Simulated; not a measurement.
**A computed series for HfO2: response to strain**

Consider HfO2 in the fluorite structure (space group Fm-3m, No. 225; a = 5.0438 Å). Axes: x, y, z lie along the cube axes.

Strains are applied to the cell and any free atomic positions relax.

Calculations: PBEsol (PAW, no spin-orbit coupling).

Notes on the quantities. pressure: mean of the normal stresses, compression positive; energy relative to the base: free energy F.

| variant | shortest interatomic distance | pressure | energy relative to the base |
|---|---|---|---|
| base | 2.184 Å | 0.0 kbar | 0 meV/atom |
| tensor shear ε_xy = +1.43 % | 2.170 Å | 1.1 kbar | +1.9 meV/atom |
| tensor shear ε_xy = +0.29 % | 2.181 Å | 0.1 kbar | +0.1 meV/atom |
| tensor shear ε_xy = +1.71 % | 2.167 Å | ___ | +2.8 meV/atom |
| tensor shear ε_xy = +0.57 % | 2.178 Å | 0.2 kbar | +0.3 meV/atom |
| tensor shear ε_xy = +2.00 % | 2.164 Å | 2.1 kbar | +3.8 meV/atom |
| tensor shear ε_xy = +0.86 % | 2.175 Å | 0.4 kbar | +0.7 meV/atom |
| tensor shear ε_xy = +1.14 % | 2.173 Å | 0.7 kbar | ___ |

**Question.** What belongs in the blanks?

**Answer.** 
- tensor shear ε_xy = +1.71 %, pressure: 1.6 kbar
- tensor shear ε_xy = +1.14 %, energy relative to the base: +1.2 meV/atom

No phonon test of stability was made. This is not the structure that HfO2 has at room temperature and ambient pressure.
